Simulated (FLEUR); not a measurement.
Input and output of a self-consistent single point for Ca (Fm-3m, 1 atom in the cell) (FLEUR).

Computed with PBEsol, all-electron FLAPW (FLEUR), scalar-relativistic valence run with FLEUR.

```
CELL_PARAMETERS angstrom
      0.00000     2.79837     2.79837
      2.79837     0.00000     2.79837
      2.79837     2.79837     0.00000
ATOMIC_POSITIONS crystal
  Ca 0.00000 0.00000 0.00000
```

Reference input (self-consistent single point, DFT, PBEsol, all-electron FLAPW (FLEUR), scalar-relativistic valence): Kmax = 3.8 1/bohr; GmaxXC = 15.2 1/bohr; xcFunctional = PBEs; jspins = 1; l_soc = F; mode = hist; fermiSmearingEnergy = 0.00367493 Htr; mesh (inpgen div1-3) = 5 5 5; inpgen gamma flag = false; Gmax = 15.2 1/bohr; numbands = 0; maxIterBroyd = 15. This run's input differs from it in these lines:

```diff
@@ -34,3 +34,3 @@
    <cell>
-      <bzIntegration valenceElectrons="10.0" mode="hist" fermiSmearingEnergy="0.00367493">
+      <bzIntegration valenceElectrons="10.0" mode="hist" fermiSmearingEnergy="0.00183747">
          <kPointListSelection listName="default-1"/>
```

Output (repeated stretches shortened):

```
 Iteration:     1   Distance:       1.83144007 me/bohr^3
 Iteration:     2   Distance:       1.73190169 me/bohr^3
 Iteration:     3   Distance:       0.60518746 me/bohr^3
 Iteration:     4   Distance:       0.13979353 me/bohr^3
 Iteration:     5   Distance:       0.10427847 me/bohr^3
   [... 2 lines left out ...]
 Iteration:     8   Distance:       0.00025909 me/bohr^3
 Iteration:     9   Distance:       0.00014525 me/bohr^3
 Iteration:    10   Distance:       0.00001185 me/bohr^3
 Iteration:    11   Distance:       0.00000062 me/bohr^3
 Run finished successfully
 Stop message:
   Structural relaxation: Done

[file out, last iteration]
             iter=     12
[...]
          total density-effective poten   -1.0826994932E+03
          total charge density-energy d   -3.5246243964E+01
 Updated energy parameters for spin:           1
[...]
 fermi energy and band-weighting factors:
    0.256330

[...]
FERMIE:
          first approx. to ef    (T=0)  :   0.113099 htr   (energy of the highest occ. eigenvalue)
          number of occ. states  (T=0)  :         50
          first approx. to seigv (T=0)  :  -7.081110 htr
          sum of weights of occ. states :   5.000000
          sum of semicore charge        :   0.000000 e
FERHIS:  Fermi-Energy by histogram:
          bandgap                     :   0.005872 htr
   [... lines left out ...]
          charge neutrality (T=0)     :   0.000000    (zero if the highest occ. eigenvalue is "entirely" occupied)
     EF_NEWTON:  Adjust Fermi-Energy by Newton-Method.
 Direct bandgap for spin            1 :    2.1438573752919535E-002  Htr
   [... lines left out ...]
 ---->    (input%tkb*entropy) TS=              0.0004483045 htr
 ---->    free energy=                      -679.5493588106 htr
      extrapolation for T->0
 ---->    total electron energy=            -679.5491346583 htr
 ***** TOTAL FORCES ON ATOMS *****
 TOTAL FORCE FOR ATOM TYPE=  1  X=  0.000   Y=  0.000   Z=  0.000
                       FX_TOT= 0.000000 FY_TOT= 0.000000 FZ_TOT= 0.000000
 Structural relaxation: Done
```

The run converged in 11 iterations. FLEUR gives forces in its relaxation mode, with a further iteration, so its stop message speaks of a relaxation. The band gaps in the log are artefacts of the coarse 5 × 5 × 5 k-mesh: fcc Ca is a metal. Against the reference run the free energy rises by 16.1 meV/atom.

The starting cell has typed, rounded lattice constants, without a prior relaxation at this level. Its lattice was rescaled by up to half a per cent. Values depend on the basis (sphere radii, cutoffs, local orbitals), which need not be converged.
